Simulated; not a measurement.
A 80-atom cell of I on the Br site in orthorhombic CsPbBr3, charge 0, off equilibrium (a step of a relaxation). Calculation: PBE, PAW (plane waves to 420 eV). 1×2×1 shifted k-points, no spin polarisation. The relaxation began from host sites, with small random moves.

```
80
Lattice="17.062 0.000 0.000 0.000 11.893 0.000 0.000 0.000 16.525" Properties=species:S:1:pos:R:3 pbc="T T T"
Cs     0.497     2.973     8.125
Cs     3.787     8.973     4.017
Cs     4.767     2.966     4.267
Cs     8.030     8.928     0.128
Pb     0.004    -0.007     4.128
Pb     0.019     5.929     4.186
Pb     4.266     0.007     0.006
Pb     4.232     5.915    -0.038
Br     0.116     8.922     4.715
I      1.756     6.382     1.725
Br     1.754    11.444     1.666
Br     2.518     0.450     5.791
Br     2.511     5.496     5.801
Br     4.165     2.969     0.579
Br     4.374     8.928     7.684
Br     6.003     6.397     2.458
Br     6.017    11.437     2.458
Br     6.780     0.451     6.587
Br     6.788     5.492     6.603
Br     8.421     2.971     3.556
Cs     0.496     2.970    16.391
Cs     3.763     8.922    12.255
Cs     4.775     2.972    12.518
Cs     8.034     8.917     8.399
Pb    -0.005    -0.007    12.392
Pb    -0.007     5.943    12.398
Pb     4.258     0.005     8.266
Pb     4.266     5.955     8.267
Br     0.114     8.926    12.978
Br     1.744     6.406     9.936
Br     1.742    11.447     9.925
Br     2.516     0.459    14.065
Br     2.525     5.490    14.068
Br     4.161     2.965     8.843
Br     4.371     8.928    15.945
Br     6.008     6.397    10.734
Br     6.013    11.438    10.734
Br     6.788     0.461    14.858
Br     6.785     5.497    14.848
Br     8.416     2.972    11.806
Cs     9.039     2.970     8.126
Cs    12.290     8.916     4.008
Cs    13.301     2.971     4.253
Cs    16.567     8.888     0.080
Pb     8.537    -0.006     4.132
Pb     8.530     5.953     4.125
Pb    12.802     0.007     0.000
Pb    12.795     5.955     0.004
Br     8.631     8.916     4.717
Br    10.278     6.392     1.674
Br    10.274    11.447     1.661
Br    11.050     0.452     5.809
Br    11.043     5.498     5.797
Br    12.692     2.965     0.585
Br    12.904     8.928     7.674
Br    14.538     6.401     2.471
Br    14.543    11.447     2.456
Br    15.309     0.456     6.592
Br    15.313     5.487     6.593
Br    16.950     2.972     3.540
Cs     9.030     2.982    16.394
Cs    12.296     8.924    12.255
Cs    13.294     2.975    12.532
Cs    16.553     8.922     8.387
Pb     8.538     0.002    12.389
Pb     8.533     5.940    12.400
Pb    12.788     0.002     8.261
Pb    12.800     5.941     8.257
Br     8.634     8.925    12.971
Br    10.269     6.396     9.935
Br    10.270    11.444     9.925
Br    11.059     0.449    14.065
Br    11.047     5.491    14.070
Br    12.689     2.982     8.847
Br    12.901     8.928    15.944
Br    14.544     6.407    10.729
Br    14.546    11.446    10.719
Br    15.316     0.443    14.858
Br    15.321     5.493    14.865
Br    16.963     2.976    11.808
```

Question: Which atoms (counted from 1) feel the largest forces, and how much energy is released by the end of this relaxation?

Answer: 
```csv
atom,Fx,Fy,Fz,size (eV/Å)
Pb8,0.48,0.04,-0.13,0.50
Pb6,-0.36,-0.03,0.29,0.47
I10,0.01,0.08,-0.21,0.22
Br59,-0.09,-0.02,0.14,0.17
Cs44,-0.10,0.13,-0.02,0.17
```
Relaxation lowers the energy by 0.11 eV.
